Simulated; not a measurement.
All values below come from PBE (plane waves to 420 eV, PAW).

Plane-averaged electrostatic potential energy along the normal, in eV from the highest filled level, for the (111) surface of diamond, OH on every top atom (bottom of the slab: 1 H on 1 bottom site):

(z (Å), V (eV)): (3.76, 2.65); (4.04, 2.65); (4.33, 2.65); (4.62, 2.65); (4.91, 2.65); (5.20, 2.65); (5.49, 2.64); (5.78, 2.64); (6.07, 2.63); (6.36, 2.61); (6.64, 2.57); (6.93, 2.48); (7.22, 2.26); (7.51, 1.72); (7.80, 0.11); (8.09, -2.32); (8.38, -1.31); (8.67, -3.53); (8.96, -11.47); (9.24, -18.70); (9.53, -20.77); (9.82, -16.23); (10.11, -8.38); (10.40, -2.46); (10.69, -3.54); (10.98, -10.83); (11.27, -18.24); (11.56, -21.08); (11.84, -17.25); (12.13, -9.55); (12.42, -2.91); (12.71, -2.98); (13.00, -9.72); (13.29, -17.38); (13.58, -21.07); (13.87, -18.12); (14.16, -10.70); (14.44, -3.48); (14.73, -2.52); (15.02, -8.51); (15.31, -16.33); (15.60, -20.84); (15.89, -18.91); (16.18, -11.99); (16.47, -4.06); (16.76, -2.41); (17.04, -6.71); (17.33, -9.75); (17.62, -9.24); (17.91, -1.90); (18.20, 2.83); (18.49, 3.86); (18.78, 4.19); (19.07, 4.30); (19.36, 4.34); (19.64, 4.35); (19.93, 4.36); (20.22, 4.36); (20.51, 4.36); (20.80, 4.36); (21.09, 4.36); (21.38, 4.36); (21.67, 4.36); (21.96, 4.36)

Set-up: 11 atoms, 9.8 Å thick at the start with caps and adatoms (thin: gaps and levels are the slab's own); mesh 12x12x1; 0.025 eV smearing; dipole correction on; 2 atoms held, the rest relaxed; symmetry of the start imposed; no spin, no spin-orbit, no U. It is one candidate, not shown to be the stable structure of the face.

Question: The surface cell has an area of 5.52 Å². What dipole along the normal does the step between the two vacuum levels imply?

Answer: the top vacuum level lies 1.71 eV above the bottom one; p = −ε₀ A ΔV (ε₀ = 0.005526 e/(V·Å)) gives -0.05 e·Å a cell.
